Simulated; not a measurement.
How far PBE and PBEsol part for Ag2S, pressure −1 GPa

Take Ag2S in the anti-fluorite structure (space group Fm-3m, No. 225; a = 6.2363 Å; a model cell, its experimental status unchecked) as the base.

(Cell as relaxed with PBE.)

Levels (PAW, earlier PAW set): PBE (420 eV, no SOC); PBEsol (420 eV, scalar-relativistic without spin-orbit coupling).

Each level relaxes its own structure.

| base | PBE | PBEsol |
|---|---|---|
| volume per atom | 20.21 Å³ | 18.82 Å³ |
| lattice parameter a | 6.236 Å | 6.090 Å |
| band gap | zero | zero |

One thing is altered: hydrostatic tension (pressure −1 GPa).

| quantity | PBE | PBEsol |
|---|---|---|
| volume per atom | 20.55 Å³ | … |
| band gap | zero | … |

Q: What does PBEsol give?

A: 
- volume per atom, PBEsol: 19.07 Å³
- band gap, PBEsol: zero

PBE's volume per atom lies 1.48 Å³ above PBEsol's (7.8 %); the two agree on the band gap. Neither level is exact; PBEsol is the comparison here, not a measurement.

Load acts through the strain it causes; cell and atoms are relaxed under it. Stability against distortions was not tested. The final runs are not spin-polarised. This is not the structure that Ag2S has at room temperature and ambient pressure. The zero or small gap of Ag2S can change with the level of theory.
